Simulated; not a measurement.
Surface: Si(100) 2x1 dimer surface, one row of 4 dimers, 5 layers, bottom layer H-capped and fixed, every top atom capped by H; cell 7.7 x 15.3 Å; one H replaced by OH; 24 atoms held; the lower dihydride is canted and the layers over it are shifted sideways by a few tenths of an Å, alike in all states. Calculation: PBE-D3(BJ) (plane waves to 420 eV, PAW). Sampling: 2x1x1 k points. The slab states were run without spin polarisation. Slab thickness, cell and mesh are as stated and are not converged limits. Each barrier is the saddle point's height over the relaxed start (climbing-image NEB, finished by a saddle search where needed); no vibrational corrections are included. The saddle order is not shown. The relaxed ends are local minima reached from one prepared geometry each.

Step: HF replaces a surface OH group, which leaves as water. Bonds to break: Si(34)-O(63), F(a0)-H(a1). Bonds to form or keep: Si(34)-F(a0), O(63)-H(a1).

Relaxed start, atoms near the reaction:

```
atom    x (Å)   y (Å)   z (Å)
------  -----  ------  ------
Si(1)   1.674   4.475   7.632
Si(3)   4.077   4.469   7.629
Si(5)   1.055   6.384   6.400
Si(7)   4.693   6.375   6.391
Si(9)   2.869   6.301   4.913
Si(11)  6.710   6.367   5.139
H(30)   1.120   4.450   9.023
H(31)   4.649   4.431   9.012
Si(32)  1.658   8.312   7.602
Si(34)  4.070   8.314   7.566
Si(35)  4.067  12.144   7.597
Si(36)  1.050  10.223   6.382
Si(38)  4.694  10.237   6.369
Si(40)  2.864  10.130   4.900
Si(42)  6.710  10.210   5.123
Si(44)  2.875   8.200   3.584
H(60)   1.156   8.319   9.015
H(62)   4.604  12.109   9.003
O(63)   4.706   8.241   9.155
H(64)   4.793   9.097   9.605
F(a0)   3.245   6.481  10.374
H(a1)   3.851   7.140  10.023
```

Q: Is there a barrier, and what are it and the reaction energy?

A: Barrier 0.89 eV forward and 1.16 eV back, reaction energy -0.27 eV, from HF adsorbed at the OH group to water still hydrogen-bonded to the new Si-F group (the top comes from a saddle search started at the highest image of an unfinished band).

Q: How long are the bonds that change, at the top of the path?

A: 
```json
[
 {"pair": "Si(34)-O(63)", "start (Å)": "1.71", "top (Å)": "1.90", "end (Å)": "3.66"},
 {"pair": "Si(34)-F(a0)", "start (Å)": "3.45", "top (Å)": "2.10", "end (Å)": "1.65"},
 {"pair": "O(63)-H(a1)", "start (Å)": "1.64", "top (Å)": "1.08", "end (Å)": "0.97"},
 {"pair": "F(a0)-H(a1)", "start (Å)": "0.96", "top (Å)": "1.34", "end (Å)": "1.95"}
]
```
